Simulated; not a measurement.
A computed series for PbI2: thickness series

Base system: PbI$_{2}$ in the CdI2 type structure (space group P-3m1, No. 164; a = 4.439 Å, c = 6.741 Å; layered).

Free-standing slabs (3 atom(s) a layer) normal to the stacking axis with 15 Å of vacuum; in-plane cell relaxed.

Levels (PAW): PBEsol-D3(BJ) (420 eV, no spin-orbit coupling); r2SCAN (500 eV, no spin-orbit coupling); HSE06 (420 eV, no spin-orbit coupling).

Band gaps by level, all at the geometries relaxed with PBEsol-D3(BJ):

```tsv
case	PBEsol-D3(BJ)	r2SCAN	HSE06
base	1.92 eV	2.42 eV	2.69 eV
1 layer	2.52 eV	3.04 eV	3.33 eV
2 layers	2.29 eV	2.79 eV	3.08 eV
```

Single points use the geometry relaxed with PBEsol-D3(BJ). HSE06 was sampled on its mesh, a few special points and the semilocal edge points, so its gap is an upper bound. Spin-orbit coupling, missing from the scalar runs, can matter with I and Pb. No phonon test of stability was made.
